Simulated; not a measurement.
## C, element substitutions

The reference is C in the diamond structure (space group Fd-3m, No. 227; a = 3.572 Å).

Each row replaces one element on all its sites; cell and atoms are relaxed.

Calculations: PBE/PAW, no spin-orbit coupling, earlier PAW set.

```csv
case,density,shortest interatomic distance
base,3.50 g/cm³,1.547 Å
C → B,2.16 g/cm³,1.754 Å
C → Ru,8.27 g/cm³,2.362 Å
C → Mo,6.93 g/cm³,2.463 Å
```

Whether these cells are dynamically stable was not tested. As relaxed here, B, Ru and Mo are hypothetical phases, not in the database extracts checked. All final runs are without spin polarisation.
